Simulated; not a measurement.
# MoTe2, response to strain

The parent structure is MoTe2 (space group P6_3/mmc, No. 194; layered, stacked along the Cartesian z axis).

```
MoTe2
1.0
    3.49664     0.00000     0.00000
   -1.74832     3.02818     0.00000
    0.00000     0.00000    13.69593
Te Mo
4 2
Direct
  0.66667   0.33333   0.38268
  0.33333   0.66667   0.88268
  0.33333   0.66667   0.61732
  0.66667   0.33333   0.11732
  0.66667   0.33333   0.75000
  0.33333   0.66667   0.25000
```

Cartesian axes are those of the cell as printed.

Strains are applied to the cell and any free atomic positions relax.

All numbers come from PBE-D3(BJ), spin-orbit coupling left out.

Notes on the quantities. energy relative to the base: free energy F.

```json
[
 {"uniaxial strain ε_xx (%)": "0", "energy relative to the base (meV/atom)": "0.0"},
 {"uniaxial strain ε_xx (%)": "0.6", "energy relative to the base (meV/atom)": "?"},
 {"uniaxial strain ε_xx (%)": "1.2", "energy relative to the base (meV/atom)": "1.4"},
 {"uniaxial strain ε_xx (%)": "1.8", "energy relative to the base (meV/atom)": "3.1"},
 {"uniaxial strain ε_xx (%)": "2.4", "energy relative to the base (meV/atom)": "5.4"},
 {"uniaxial strain ε_xx (%)": "3", "energy relative to the base (meV/atom)": "8.3"}
]
```

Problem. Fit ΔE = Aε² + Bε³ (ε in %) to the rows shown and predict the withheld row.

Solution. Least squares on the printed values gives A = 1.00 and B = -0.028 meV/atom (largest residual 0.0 meV/atom); this predicts 0.4 meV/atom, and the run gives 0.4 meV/atom, in agreement.

Whether these cells are dynamically stable was not tested. The program warned that a D3 coordination switch lies within reach, so dispersion energies are less smooth here.
